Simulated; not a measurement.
Band gap of MgCl₂ (R-3m, No. 166): levels of theory against measurement

Reference value: 7.5 eV (measured, temperature not stated, no zero-point or thermal correction; as tabulated in Aguado et al. (1999), arXiv:cond-mat/9901145).

```csv
level (code),value (eV),cell (Å³/atom),difference (eV)
LDA,5.36,20.94,-2.14
PBE,5.66,26.42,-1.84
PBEsol,5.63,23.94,-1.87
PBE-D3(BJ),5.57,22.26,-1.93
PBE-D4,5.55,22.58,-1.95
r²SCAN,6.47,23.28,-1.03
r²SCAN+rVV10,6.35,22.14,-1.15
HSE06,7.17,25.74,-0.33
PBE0,7.75,23.28,+0.25
```

Once the reference is moved by up to 0.53 eV (a margin picked here for doubts on the reference and the settings, and for temperature and zero-point motion) and values within 0.03 eV count as equal, the nearest can be PBE0 (+0.25 eV) or HSE06 (-0.33 eV). Among them LDA (-2.14 eV) misses by most.

Semilocal Kohn–Sham gaps run low as a rule, and all computed gaps are for a static lattice, while measured ones hold electron–phonon shifts unless said otherwise.  LDA, PBE, PBEsol, PBE-D3(BJ), PBE-D4, r²SCAN, r²SCAN+rVV10, HSE06, PBE0: the gap is read on the k mesh or supercell of the run alone and can be too large. LDA, PBE, PBEsol, PBE-D3(BJ), PBE-D4, r²SCAN, r²SCAN+rVV10, HSE06: the relaxation could not lower the start's symmetry, so the cell can be a saddle point above a distorted one. Values are at the level's own equilibrium cell; PBE0 at the r²SCAN cell. K meshes differ between the levels. The program's density-functional and Hartree–Fock values are scalar-relativistic unless marked +SOC, with PAW data made under PBE.

Differences are worked out from the printed values.

The program is a code for electronic structure.
